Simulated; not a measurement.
**A computed series for Pd: response to strain**

Base system: Pd in the fcc (Cu type) structure (space group Fm-3m, No. 225; a = 3.945 Å; relaxed with 0.1 eV smearing). Axes: x, y, z lie along the cube axes.

Strains are applied to the cell and any free atomic positions relax; under biaxial strain the out-of-plane vector relaxes too; under stress the whole cell relaxes.

Method: PBE, PAW, 420 eV (no SOC).

Notes on the quantities. pressure: mean of the normal stresses, compression positive; energy relative to the base: free energy F.

```csv
change,space group,pressure,shortest interatomic distance,energy relative to the base
base,Fm-3m (No. 225),0.0 GPa,5.272 bohr,0 meV/atom
"biaxial strain −3.05 %, plane normal [001], relaxed out of plane",I4/mmm (No. 139),3.6 GPa,5.111 bohr,+14 meV/atom
"biaxial strain +0.80 %, plane normal [001], relaxed out of plane",I4/mmm (No. 139),-0.6 GPa,5.262 bohr,+0.8 meV/atom
"biaxial strain +4.48 %, plane normal [001], relaxed out of plane",I4/mmm (No. 139),-2.4 GPa,5.220 bohr,+18 meV/atom
"biaxial strain +3.51 %, plane normal [110], relaxed out of plane",Immm (No. 71),-5.5 GPa,5.128 bohr,+29 meV/atom
"biaxial strain +3.65 %, plane normal [110], relaxed out of plane",Immm (No. 71),-5.7 GPa,5.123 bohr,+31 meV/atom
uniaxial strain ε_xx = −4.12 %,I4/mmm (No. 139),7.9 GPa,5.165 bohr,+18 meV/atom
uniaxial strain ε_xx = −2.78 %,I4/mmm (No. 139),5.1 GPa,5.199 bohr,+7.9 meV/atom
uniaxial strain ε_yy = −4.16 %,I4/mmm (No. 139),8.0 GPa,5.164 bohr,+18 meV/atom
"uniaxial stress, 1 GPa tension along z",I4/mmm (No. 139),–,5.245 bohr,+0.6 meV/atom
```

A biaxial case was relaxed in a doubled cell and then solved in the primitive one. Stability under load was not tested beyond the relaxation. All final runs are without spin polarisation. Pd lies near a magnetic instability that expansion can trigger; it was not tested.
